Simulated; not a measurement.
# SrO, point defects

Start from a 16-atom supercell of SrO in the rock salt structure (space group Fm-3m, No. 225; a = 5.195 Å) at its relaxed geometry.

One neutral defect a cell, atoms relaxed at fixed cell.

All numbers come from PBE, no spin-orbit coupling.

| change | largest displacement of a host atom from its site in the perfect cell | pressure |
|---|---|---|
| perfect supercell | – | 0.0 GPa |
| Te on a O site | 0.20 Å | 12.6 GPa |
| Be on a Sr site | 0.58 Å | -1.9 GPa |
| O on a Sr site (antisite) | 0.19 Å | 0.3 GPa |
| Sr interstitial (started 2.03 Å from the nearest host atom), symmetric start | 0.37 Å | 10.7 GPa |
| Ba on a Sr site | 0.05 Å | 2.6 GPa |

Other magnetic orders, which the real material may have, were not ruled out. In so small a cell the defect repeats every few ångströms: this is an ordered compound, not a dilute defect. A case with no gap was solved on a k-mesh chosen for an insulator, which is coarse for it. Defects with a symmetric start kept the site's symmetry and may sit on a saddle; the others started slightly shaken. Seeded moments were not kept for Te on a O site, Be on a Sr site, Sr interstitial (started 2.03 Å from the nearest host atom) and Ba on a Sr site.
